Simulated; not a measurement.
This concerns the energy change from cell B to cell A (1 Sr replaced by Ca, in a slab cell with nine atoms a plane). Reaction: cell B + Ca (fcc) → cell A + Sr (fcc). A negative value means that the right-hand side lies lower.

Cell A: a slab of Si (diamond, Fd-3m) cut along (111), 73 atoms, hexagonal cell of 11.60 Å (116.6 Å²), symmetry P3m1 within 0.02 Å, 12.3 Å thick under 16 Å of vacuum, in-plane vectors held at the crystal's; planes from bottom to top: H9 | Si9 × 6 | H8O | Ca, its two faces unlike (dipole correction applied); added, foreign or displaced atoms, above the top plane and below the bottom plane: eight times H bound to 1 Si at 1.50 Å; nine times H bound to 1 Si at 1.51 Å; CaO bound through O to 1 Si at 1.64 Å; spin state with PBE: net moment 1.0 μB a cell, k-point mesh 2×2×1.
```xyz
73
Lattice="11.6036 0.0000 0.0000 5.8018 10.0490 0.0000 0.0000 0.0000 28.2002" Properties=species:S:1:pos:R:3 pbc="T T T"
Si     9.1862     5.3036     9.5171
Si     5.3187     3.0707    10.2822
Si     5.3187     3.0708    12.6466
Si     1.4495     0.8369    13.4342
Si     1.4482     0.8361    15.7995
Si    14.9880     8.6533    16.6328
H      9.1862     5.3036     8.0121
Si    11.1191     8.6530     9.5195
Si     7.2532     6.4197    10.2791
Si     7.2518     6.4205    12.6438
Si     3.3844     4.1881    13.4342
Si     3.3844     4.1896    15.7995
Si    11.1123     1.9514    16.5499
H     11.1155     8.6538     8.0146
Si     7.2520     1.9550     9.5195
Si     9.1862     9.7694    10.2822
Si     9.1862     9.7694    12.6466
Si     5.3158     7.5382    13.4288
Si     5.3027     7.5458    15.7924
Si    13.0524     5.3117    16.5499
H      7.2495     1.9577     8.0146
Si    13.0533     5.3029     9.5195
Si     9.1862     3.0716    10.2791
Si     9.1862     3.0700    12.6438
Si     5.3192     0.8369    13.4342
Si     5.3205     0.8361    15.7995
Si     7.2461     8.6478    16.5499
H     13.0522     5.2994     8.0146
Si    14.9880     8.6533     9.5185
Si    11.1192     6.4197    10.2791
Si    11.1206     6.4205    12.6438
Si     7.2530     4.1875    13.4346
Si     7.2511     4.1864    15.8001
Si     3.3844     1.9540    16.5541
H     14.9880     8.6533     8.0135
Si    11.1204     1.9550     9.5195
Si    13.0534     9.7703    10.2768
Si    13.0540     9.7699    12.6402
Si     9.1862     7.5359    13.4346
Si     9.1862     7.5381    15.8001
Si     5.3200     5.3117    16.5499
H     11.1228     1.9577     8.0146
Si     5.3191     5.3029     9.5195
Si    13.0537     3.0707    10.2822
Si    13.0537     3.0708    12.6466
Si     9.1862     0.8345    13.4288
Si     9.1862     0.8194    15.7924
Si    11.1262     8.6478    16.5499
H      5.3202     5.2994     8.0146
Si     7.2533     8.6530     9.5195
Si    14.9880     6.4194    10.2768
Si    14.9880     6.4201    12.6402
Si    11.1194     4.1875    13.4346
Si    11.1213     4.1864    15.8001
Si     7.2600     1.9514    16.5499
H      7.2568     8.6538     8.0146
Si     3.3844     1.9540     9.5233
Si    16.9226     9.7703    10.2768
Si    16.9220     9.7699    12.6402
Si    13.0566     7.5382    13.4288
Si    13.0697     7.5458    15.7924
Si     9.1862     5.3036    16.5557
H      3.3844     1.9540     8.0183
O     14.9880     8.6533    18.2687
Ca    14.9880     8.6533    20.2746
H     11.1143     1.9530    18.0583
H     13.0520     5.3092    18.0583
H      7.2485     8.6488    18.0583
H      3.3844     1.9540    18.0608
H      5.3204     5.3092    18.0583
H     11.1239     8.6488    18.0583
H      7.2581     1.9530    18.0583
H      9.1862     5.3036    18.0625
```

Cell B: a slab of Si (diamond, Fd-3m) cut along (111), 73 atoms, hexagonal cell of 11.60 Å (116.6 Å²), symmetry P3m1 within 0.02 Å, 12.4 Å thick under 16 Å of vacuum, in-plane vectors held at the crystal's; planes from bottom to top: H9 | Si9 × 6 | H8O | Sr, its two faces unlike (dipole correction applied); added, foreign or displaced atoms, above the top plane and below the bottom plane: H bound to 1 Si at 1.50 Å; 16 times H bound to 1 Si at 1.51 Å; SrO bound through O to 1 Si at 1.63 Å; spin state with PBE: net moment 1.0 μB a cell, k-point mesh 2×2×1.
```
CELL_PARAMETERS angstrom
     11.60360     0.00000     0.00000
      5.80180    10.04901     0.00000
      0.00000     0.00000    28.30069
ATOMIC_POSITIONS crystal
  Si 0.52778 0.52778 0.33601
  Si 0.30561 0.30561 0.36338
  Si 0.30559 0.30559 0.44693
  Si 0.08327 0.08327 0.47472
  Si 0.08319 0.08319 0.55832
  Si 0.86111 0.86111 0.58784
  H  0.52778 0.52778 0.28284
  Si 0.52766 0.86112 0.33636
  Si 0.30585 0.63874 0.36310
  Si 0.30572 0.63881 0.44668
  Si 0.08327 0.41680 0.47472
  Si 0.08319 0.41695 0.55832
  Si 0.86044 0.19394 0.58473
  H  0.52713 0.86128 0.28318
  Si 0.52766 0.19456 0.33636
  Si 0.30561 0.97212 0.36338
  Si 0.30559 0.97214 0.44693
  Si 0.08322 0.75006 0.47431
  Si 0.08122 0.75106 0.55774
  Si 0.86044 0.52895 0.58473
  H  0.52713 0.19493 0.28318
  Si 0.86112 0.52766 0.33636
  Si 0.63874 0.30585 0.36310
  Si 0.63881 0.30572 0.44668
  Si 0.41680 0.08327 0.47472
  Si 0.41695 0.08319 0.55832
  Si 0.19394 0.86044 0.58473
  H  0.86128 0.52713 0.28318
  Si 0.86111 0.86111 0.33633
  Si 0.63874 0.63874 0.36310
  Si 0.63881 0.63881 0.44668
  Si 0.41672 0.41672 0.47481
  Si 0.41657 0.41657 0.55845
  Si 0.19444 0.19444 0.58497
  H  0.86111 0.86111 0.28315
  Si 0.86112 0.19456 0.33636
  Si 0.63875 0.97229 0.36310
  Si 0.63885 0.97224 0.44659
  Si 0.41672 0.74990 0.47481
  Si 0.41657 0.75018 0.55845
  Si 0.19394 0.52895 0.58473
  H  0.86128 0.19493 0.28318
  Si 0.19456 0.52766 0.33636
  Si 0.97212 0.30561 0.36338
  Si 0.97214 0.30559 0.44693
  Si 0.75006 0.08322 0.47431
  Si 0.75106 0.08122 0.55774
  Si 0.52895 0.86044 0.58473
  H  0.19493 0.52713 0.28318
  Si 0.19456 0.86112 0.33636
  Si 0.97229 0.63875 0.36310
  Si 0.97224 0.63885 0.44659
  Si 0.74990 0.41672 0.47481
  Si 0.75018 0.41657 0.55845
  Si 0.52895 0.19394 0.58473
  H  0.19493 0.86128 0.28318
  Si 0.19444 0.19444 0.33662
  Si 0.97229 0.97229 0.36310
  Si 0.97224 0.97224 0.44659
  Si 0.75006 0.75006 0.47431
  Si 0.75106 0.75106 0.55774
  Si 0.52778 0.52778 0.58509
  H  0.19444 0.19444 0.28344
  O  0.86111 0.86111 0.64548
  Sr 0.86111 0.86111 0.72151
  H  0.86037 0.19339 0.63805
  H  0.86037 0.52957 0.63805
  H  0.19339 0.86037 0.63805
  H  0.19444 0.19444 0.63823
  H  0.19339 0.52957 0.63805
  H  0.52957 0.86037 0.63805
  H  0.52957 0.19339 0.63805
  H  0.52778 0.52778 0.63835
```

Reference: Sr (fcc, Fm-3m), 1 atom in the cell, k-point mesh 18×18×18 on the run's own vectors. Conventional cell: a = b = c = 6.039 Å, α = β = γ = 90.00°.

Reference: Ca (fcc, Fm-3m), 1 atom in the cell, k-point mesh 18×18×18 on the run's own vectors. Conventional cell: a = 5.526 Å, b = 5.526 Å, c = 5.526 Å, α = 90.00°, β = 90.00°, γ = 90.00°.

Plane-wave PAW calculations with the program, its default PAW set, cutoff 420 eV, 500 eV for r2SCAN. The structures are at rest with PBE, within the held lattices; other levels are single points on them. HSE06 runs on coarser k-point meshes, mended by the PBE difference between the two meshes. Some cells are metallic or hold partly filled levels, where a hybrid on a coarse mesh is less sure. Neutral cells; Fermi-Dirac smearing of at most 0.10 eV in the solids, energies taken to zero width. The lattices are those relaxed with PBE, so at other levels the solids can be strained, which adds to the spread. Larger cells are relaxed from a start prepared with the learned potential CHGNet till forces fall under 0.03 eV/Å, which some starts already meet. A dispersion term (D3(BJ), or D4 for r2SCAN) was computed beside these levels and is taken off wherever the name lacks it. Nuclei at rest; no vibrational terms. Cells are local rest points, mostly with their start's symmetry. Spin states are those reached from the starting moments, not proven ground states. Values are for these cell sizes. Cell A has symmetry P3m1 within 0.02 Å and got no random move, so less symmetric positions, which may lie lower, weren't tried. Cell B has symmetry P3m1 within 0.02 Å and got no random move, so less symmetric positions, which may lie lower, weren't tried.

**Question.** Estimate the value that PBE returns for this input.

**Answer.** 0.16 eV, for cell B + Ca (fcc) → cell A + Sr (fcc).

**Question.** List the value at the remaining levels and say how far they part.

**Answer.** 
| Level | value (eV) | less PBE |
|---|---|---|
| r2SCAN | 0.18 | 0.02 |
| HSE06 | 0.16 | 0.00 |

The levels shown span only 0.02 eV, too little to tell them apart.
